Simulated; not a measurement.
Chalcopyrite LiInTe2 was calculated with BLYP (PAW).

Run with plane-wave cutoff 520 eV, 8×8×8 k mesh, Fermi–Dirac smearing 0.01 eV, scalar-relativistic PAW data made under PBE.

Results at a series of volumes:

| V (Å³/atom) | E − E_lowest (meV/atom) | P (GPa) |
|---|---|---|
| 34.787 | 4.01 | 0.917 |
| 35.512 | 0.97 | 0.435 |
| 36.237 | 0.00 | 0.003 |
| 36.961 | 0.88 | -0.386 |
| 37.686 | 3.40 | -0.729 |

Q: Estimate the bulk modulus from the pressures at 35.512 and 36.961 Å³/atom, and compare it with a fit to all energies.

A: B = −V dP/dV. Between V = 35.512 and 36.961 Å³/atom, dP/dV = (-0.386 − (0.435))/(36.961 − 35.512) = -0.567 GPa per Å³/atom; at the midpoint 36.236 Å³/atom this gives B ≈ 20.5 GPa. The third-order Birch–Murnaghan fit gives V0 = 36.242 Å³/atom, B0 = 20.4 GPa, B′ = 4.6, which lies within 1 % of that estimate.

Shape and atoms are relaxed at each volume.

Note: the cell is over a tenth larger than the published one (another phase or state, or a fault of the published cell, is possible); the bulk modulus comes from volumes at which shape and atoms were relaxed.

Spin–orbit coupling is not included.
